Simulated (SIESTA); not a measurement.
# A self-consistent single point of Cu2SiSe3 (Cc, 12 atoms in the cell) with SIESTA

Method of the run: SIESTA 5.4.2 with GGA PBEsol, numerical atomic orbitals DZP, PseudoDojo PBEsol standard norm-conserving potentials (rewritten from UPF to PSML).

This input was run:

```
# files in the folder: Si.psml Cu.psml Se.psml (PseudoDojo PBEsol standard)
SystemName  Cu2SiSe3
SystemLabel cu2sise3

NumberOfAtoms                12
NumberOfSpecies              3
%block ChemicalSpeciesLabel
  1 14 Si
  2 29 Cu
  3 34 Se
%endblock ChemicalSpeciesLabel
LatticeConstant              1.0 Ang
%block LatticeVectors
     3.335490000   -5.861840000    0.000000000
     3.335490000    5.861840000    0.000000000
    -2.117720000    0.000000000    6.341333000
%endblock LatticeVectors
AtomicCoordinatesFormat      ScaledCartesian
%block AtomicCoordinatesAndAtomicSpecies
     2.421120442    4.866968515    3.324887719  1
     3.479980442   -4.866968515    0.154221219  1
     2.351200043   -2.987193664    3.187280792  2
     3.410060043    2.987193664    0.016614292  2
     2.295770426    1.019960160    3.171681113  2
     3.354630426   -1.019960160    0.001014613  2
     2.315762889    0.993464643    0.777257186  3
     1.256902889   -0.993464643    3.947923686  3
     1.280351075    3.025530098    3.975191418  3
     2.339211075   -3.025530098    0.804524918  3
     5.635612180   -0.920777827    0.919176218  3
     4.576752180    0.920777827    4.089842718  3
%endblock AtomicCoordinatesAndAtomicSpecies

XC.functional                GGA
XC.authors                   PBEsol
PAO.BasisSize                DZP
PAO.EnergyShift              0.01 Ry
MeshCutoff                   400 Ry
%block kgrid.MonkhorstPack
    2   0   0  0.5
    0   2   0  0.5
    0   0   2  0.5
%endblock kgrid.MonkhorstPack
OccupationFunction           MP
OccupationMPOrder            0
ElectronicTemperature        0.02 eV

MaxSCFIterations             150
SCF.Mixer.Method             Pulay
SCF.Mixer.Weight             0.1
SCF.Mixer.History            8
SCF.DM.Tolerance             1.0E-04
Diag.ParallelOverK           true
WriteForces                  true
```

The program printed (abridged):

```
reinit: Reading from file input.fdf

reinit: System Name: Cu2SiSe3
reinit: System Label: cu2sise3

coor:   Atomic-coordinates input format  =     Cartesian coordinates
coor:                                          (in units of alat)

siesta: Atomic coordinates (Bohr) and species
siesta:      4.57525   9.19724   6.28313  1        1
siesta:      6.57621  -9.19724   0.29144  1        2
siesta:      4.44312  -5.64498   6.02309  2        3
siesta:      6.44408   5.64498   0.03140  2        4
siesta:      4.33838   1.92745   5.99361  2        5
siesta:      6.33933  -1.92745   0.00192  2        6
siesta:      4.37616   1.87738   1.46880  3        7
siesta:      2.37520  -1.87738   7.46049  3        8
siesta:      2.41951   5.71742   7.51202  3        9
siesta:      4.42047  -5.71742   1.52033  3       10
siesta:     10.64976  -1.74002   1.73699  3       11
siesta:      8.64881   1.74002   7.72868  3       12

siesta: System type = bulk

initatomlists: Number of atoms, orbitals, and projectors:     12   210   216

siesta: ******************** Simulation parameters ****************************
redata: Spin configuration                          = none
redata: Time-Reversal Symmetry                      = T
redata: Number of Atomic Species                    =        3
redata: Mesh Cutoff                                 =   400.0000 Ry
redata: Net charge of the system                    =     0.0000 |e|
redata: Min. number of SCF Iter                     =        0
redata: Max. number of SCF Iter                     =      150
redata: SCF convergence failure will abort job
redata: SCF mix quantity                            = Hamiltonian
redata: Mix DM or H after convergence               =   F
redata: Recompute H after scf cycle                 =   F
redata: Mix DM in first SCF step                    =   T
redata: No kicks to SCF
redata: DM Mixing Weight for Kicks                  =     0.5000
   [... lines left out ...]
diag: Used triangular part                          = Lower
diag: Absolute tolerance                            =  0.100E-15
diag: Orthogonalization factor                      =  0.100E-05
diag: Memory factor                                 =  1.0000

superc: Internal auxiliary supercell:     5 x     5 x     3  =      75
superc: Number of atoms, orbitals, and projectors:    900  15750  16200

                        Single-point calculation

superc: Internal auxiliary supercell:     5 x     5 x     3  =      75
superc: Number of atoms, orbitals, and projectors:    900  15750  16200

outcell: Unit cell vectors (Ang):
        3.335490   -5.861840    0.000000
        3.335490    5.861840    0.000000
       -2.117720    0.000000    6.341333

outcell: Cell vector modules (Ang)   :    6.744380    6.744380    6.685600
outcell: Cell angles (23,13,12) (deg):     99.0128     99.0128    120.7187
outcell: Cell volume (Ang**3)        :    247.9729
new_DM -- step:     1
Initializing Density Matrix...

Attempting to read DM from file... Failed...
DM filled with atomic data:

InitMesh: MESH = 72 x 72 x 80 = 414720
InitMesh: Mesh cutoff (required, used) =   400.000   416.965 Ry

stepf: Methfessel-Paxton step function
       Using Hermite-Gauss polynomials of order  0
        iscf     Eharris(eV)        E_KS(eV)     FreeEng(eV)     dDmax    Ef(eV) dHmax(eV)
   scf:    1   -38179.255335   -39816.371056   -39816.377889  1.337927  1.574673 98.653619
   scf:    2   -40584.527049   -40603.940361   -40603.940361  2.019328 -2.672191  7.975970
   scf:    3   -40611.920526   -40608.184969   -40608.184969  0.057506 -2.546063  5.856596
   scf:    4   -40608.168306   -40611.575011   -40611.575011  0.187273 -2.292668  4.116389
   scf:    5   -40612.701730   -40612.770633   -40612.770633  0.094802 -2.641562  0.981504
   scf:    6   -40611.066633   -40612.128857   -40612.128857  0.065422 -3.081311  3.113460
   [... 5 lines left out ...]
   scf:   12   -40612.858093   -40612.857979   -40612.857979  0.001461 -2.821572  0.003350
   scf:   13   -40612.857979   -40612.857980   -40612.857980  0.000102 -2.822113  0.002800
   scf:   14   -40612.857969   -40612.857976   -40612.857976  0.000113 -2.822884  0.009384
   scf:   15   -40612.857983   -40612.857981   -40612.857981  0.000163 -2.822152  0.000792
   scf:   16   -40612.857981   -40612.857981   -40612.857981  0.000015 -2.822079  0.000174
SCF Convergence by DM+H criterion
max |DM_out - DM_in|         :     0.0000152926
max |H_out - H_in|      (eV) :     0.0001735940
SCF cycle converged after 16 iterations

Using DM_out to compute the final energy and forces

siesta: E_KS(eV) =           -40612.8580

siesta: E_KS - E_eggbox =    -40612.8580

siesta: Atomic forces (eV/Ang):
     1   -0.031414    0.060496   -0.056862
     2   -0.031414   -0.060496   -0.056862
     3    0.005288   -0.031734    0.058849
     4    0.005288    0.031734    0.058849
     5    0.106834   -0.025796    0.071679
     6    0.106834    0.025796    0.071679
     7    0.291425   -0.014499    0.084768
     8    0.291425    0.014499    0.084768
     9   -0.173535   -0.307698    0.044764
    10   -0.173535    0.307698    0.044764
    11   -0.199763   -0.222449   -0.205220
    12   -0.199763    0.222449   -0.205220
   Tot   -0.002328    0.000000   -0.004044
   Max    0.307698
   Res    0.145339    sqrt( Sum f_i^2 / 3N )
   Max    0.307698    constrained

Stress tensor Voigt[x,y,z,yz,xz,xy] (kbar):       -3.96       -7.57       -1.59        0.00        2.39       -0.00
(Free)E + p*V (eV/cell)   -40612.1807
Target enthalpy (eV/cell)   -40612.8580

siesta: Program's energy decomposition (eV):
siesta: Ebs     =     -6415.973497
siesta: Eions   =     46700.076518
siesta: Ena     =      2210.089976
siesta: Ekin    =     22427.166584
siesta: Enl     =    -12221.803364
siesta: Eso     =         0.000000
siesta: Edftu   =         0.000000
siesta: DEna    =       183.868150
siesta: DUscf   =         9.612017
siesta: DUext   =         0.000000
siesta: Ex      =     -6151.584102
siesta: Ec      =      -370.130724
siesta: Exc     =     -6521.714826
siesta: Eharris =    -40612.857981
siesta: Etot    =    -40612.857981
siesta: FreeEng =    -40612.857981

siesta: Atomic forces (eV/Ang):
siesta:      1   -0.031414    0.060496   -0.056862
siesta:      2   -0.031414   -0.060496   -0.056862
siesta:      3    0.005288   -0.031734    0.058849
siesta:      4    0.005288    0.031734    0.058849
siesta:      5    0.106834   -0.025796    0.071679
siesta:      6    0.106834    0.025796    0.071679
siesta:      7    0.291425   -0.014499    0.084768
siesta:      8    0.291425    0.014499    0.084768
siesta:      9   -0.173535   -0.307698    0.044764
siesta:     10   -0.173535    0.307698    0.044764
siesta:     11   -0.199763   -0.222449   -0.205220
siesta:     12   -0.199763    0.222449   -0.205220
siesta: ----------------------------------------
siesta:    Tot   -0.002328    0.000000   -0.004044

siesta: Stress tensor (static) (eV/Ang**3):
siesta:    -0.002474   -0.000000    0.001494
siesta:    -0.000000   -0.004727    0.000000
siesta:     0.001493    0.000000   -0.000993

siesta: Cell volume =        247.972864 Ang**3

siesta: Pressure (static):
siesta:                Solid            Molecule  Units
siesta:           0.00002975          0.00006070  Ry/Bohr**3
siesta:           0.00273124          0.00557276  eV/Ang**3
siesta:           4.37593635          8.92854418  kBar
```

The run converged in 16 iterations.

The starting cell comes from a database of computed structures (which also holds hypothetical and non-ambient phases and stackings), without a prior relaxation at this level. Values carry the incompleteness of an atom-centred basis.

Cost on one core of a shared machine: roughly 2 min.
